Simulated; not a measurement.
Starting structure for Li on the 1x1 (101) surface of tetragonal HfO2 (a metastable polymorph) (cut with top plane O), one in a 1x1 cell, started at the site 'top O'.

Host crystal: tetragonal HfO2, with a band gap (PBE, scalar-relativistic without spin-orbit coupling).

```
CELL_PARAMETERS angstrom
      3.60437     0.00000     0.00000
      0.00000     6.37980     0.00000
      0.00000     0.00000    27.00000
ATOMIC_POSITIONS crystal
  O  0.50000 0.49823 0.35994
  O  0.00000 0.06249 0.36635
  Hf 0.00000 0.67743 0.39515
  Hf 0.50000 0.20103 0.38953
  O  0.50000 0.82681 0.41413
  O  0.00000 0.39012 0.42622
  O  0.50000 0.16626 0.46739
  O  0.00000 0.72762 0.47620
  Hf 0.00000 0.35300 0.50309
  Hf 0.50000 0.87026 0.49690
  O  0.50000 0.49563 0.52380
  O  0.00000 0.05699 0.53261
  O  0.50000 0.83313 0.57378
  O  0.00000 0.39644 0.58587
  Hf 0.00000 0.02223 0.61047
  Hf 0.50000 0.54583 0.60485
  O  0.50000 0.16076 0.63365
  O  0.00000 0.72503 0.64006
  Li 0.00000 0.72503 0.71340
```

The numbers are results of PBE (plane waves to 420 eV, PAW), not measurements.

Set-up: 19 atoms, 7.6 Å thick at the start under the adsorbate (thin: gaps and levels are the slab's own); mesh 6x3x1; 0.01 eV smearing; dipole correction on; 8 atoms held, the rest relaxed; symmetry of the start imposed; spin-polarised, no spin-orbit, no U, no dispersion correction. Held atoms (counted from 1): 1, 2, 3, 4, 5, 6, 7, 8.

Question: Which atoms move most when this structure relaxes, how far, and what energy is gained?

Answer: the energy falls by 0.24 eV. The run ends with a moment of 0.0 μB a cell. At the end Li is bonded to one O, at 1.79 Å; the nearest Hf is 3.33 Å away. In PBE it is, or lies within 0.03 eV of, the lowest of the starts that converged. Moves over a fifth of the largest (Å, atoms counted from 1):

```tsv
atom	Δx	Δy	Δz
Li19	0.00	-0.41	-0.14
O18	0.00	0.16	0.15
O14	0.00	0.10	0.04
O17	0.00	0.07	-0.07
Hf15	0.00	0.09	-0.03
Hf16	0.00	0.00	0.09
```

Path of the relaxation:

```tsv
step	E − E_final (eV)	largest force component (eV/Å)
1	0.240	0.966
2	0.114	0.570
3	0.021	0.223
4	0.007	0.179
5	0.003	0.104
7	0.000	0.059
8	0.000	0.059
10	0.000	0.006
```
